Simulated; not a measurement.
Starting geometry of a relaxation of a model of amorphous Si24O49Ca, as a machine-learned potential (CHGNet) left it. It is a model cell: composition and starting density were chosen by hand, and all elements were melted together.

```xyz
74
Lattice="10.3742 0.0000 0.0000 0.0000 10.3742 0.0000 0.0000 0.0000 10.3742" Properties=species:S:1:pos:R:3 pbc="T T T"
Si     7.2868     3.2892     9.2254
Si     4.6719     4.5442     8.1672
Si     6.2630     2.6466     1.4877
Si     9.7795     1.5105     4.9629
Si     8.5736     9.1327     5.4107
Si     3.2587     7.0844     1.2033
Si     2.8974     0.0504     5.2822
Si     2.1108     8.8158     7.8167
Si     7.3708     1.5468     6.7962
Si     7.7338     8.9956     8.1180
Si     5.6838     5.6800     2.3124
Si     0.6032     4.3100     4.7736
Si     5.6893     8.9754     4.8748
Si     3.1410     5.3529     3.3895
Si     1.5698     9.3483     0.4084
Si     7.5386     7.8045     2.9850
Si     3.7779     2.7572     2.7497
Si     9.6451     5.2051     9.7867
Si     5.0175     7.6564     7.5598
Si     2.1911     4.9858     9.4842
Si     1.3326     0.8177     2.8528
Si     0.5636     6.0651     7.2910
Si     4.5143     2.5098     5.7711
Si     9.1208     8.0360     0.4351
O      0.7361     4.4987    10.1818
O      1.8075     5.2170     7.9157
O      2.9596     8.6724     0.9468
O     10.1610     4.3679     3.4189
O      6.0744     8.4385     3.3904
O      3.6811     8.4438     8.0419
O      8.6230     8.7850     9.4569
O      6.6396     2.2529    10.2846
O      8.5693     3.9901    10.0170
O      2.3238     2.0738     2.8792
O      7.8919     2.6682     7.8687
O      4.3662     3.7854     6.7633
O      1.0658     7.6140     7.4439
O      4.8516     6.6913     1.2783
O      4.5860     2.8959     4.1845
O      2.1071     9.7355     6.4973
O      7.1764     6.2421     2.7088
O      8.2756     1.8967     5.4692
O     10.1890     1.3283     3.3250
O      5.3879     7.8006     5.9700
O      4.6481     6.1277     7.8692
O      2.2254     4.7306     4.5770
O      2.5357     6.6758     2.6307
O      0.4087     2.7384     5.4456
O      0.1368     5.4691     5.8597
O      2.5557     6.3345    10.3094
O      5.8252     1.7206     6.3331
O      8.6408     8.0471     4.1862
O      3.1909     1.5525     5.8478
O      7.4645     2.2585     2.4304
O      1.9320    10.1815     3.9700
O      5.9836     4.2947     1.5248
O      9.1328     6.3947     0.3860
O      4.7695     1.9748     1.7340
O      4.7508     5.6424     3.6925
O      3.5549     4.0911     9.3187
O      9.6514     5.7945     8.2801
O      4.3458     9.8516     4.8114
O      6.1614     4.3529     8.7715
O      6.2982     8.2542     8.3837
O      1.2863     0.3146     1.3068
O      8.5541     8.3464     6.8460
O      7.5479     0.2015     7.7397
O      3.3045     4.2230     2.1937
O      0.2968     8.3967     0.7183
O      1.6439     9.6264     9.1695
O      7.0568     9.8082     5.2767
O      9.7606    10.2685     5.4131
O      8.1369     8.4973     1.6408
Ca     9.3542     3.1209     1.9284
```

Computed with PBE, scalar-relativistic without spin-orbit coupling (plane waves to 420 eV, PAW). Sampling: the zone centre alone; Fermi-Dirac width 0.02 eV; no spin polarisation. The cell may change its volume and shape.

Neighbours within Si-Si 2.60 Å, Si-O 1.90 Å, Si-Ca 3.16 Å, O-O 1.58 Å, O-Ca 2.90 Å, Ca-Ca 3.87 Å count as bonded. Two cations that share two anions don't count as bonded, nor two that share one unless they lie closer than Si-Si 2.38 Å, Si-Ca 3.07 Å, Ca-Ca 3.77 Å.

Task: What does the relaxation do?

Result: The energy falls by 11 meV/atom in 16 steps, and the largest force component goes from 0.33 to 0.015 eV/Å. The calculation finished and met its thresholds. The volume changes by +3.5 %, to 1155.9 Å³ (the energy change holds a step of up to some meV/atom where a fresh plane-wave basis is taken at the new cell). Stress components of up to 0.1 GPa stay. Mean coordination at one set of cut-offs (metal atoms count anions alone where O, N, F or Cl are present): Si 4.00 to 4.00, O 2.04 to 2.04, Ca 4.00 to 4.00.

Task: Which 6 atoms move most, and how (Å, apart from the cell's own change and a common shift)?

Result: 
```csv
atom,dx,dy,dz
O52,0.02,0.38,-0.16
Ca74,0.35,-0.03,-0.20
O70,0.15,-0.30,0.16
O54,0.24,0.24,-0.16
O45,0.18,-0.08,-0.29
O27,-0.01,-0.16,0.30
```
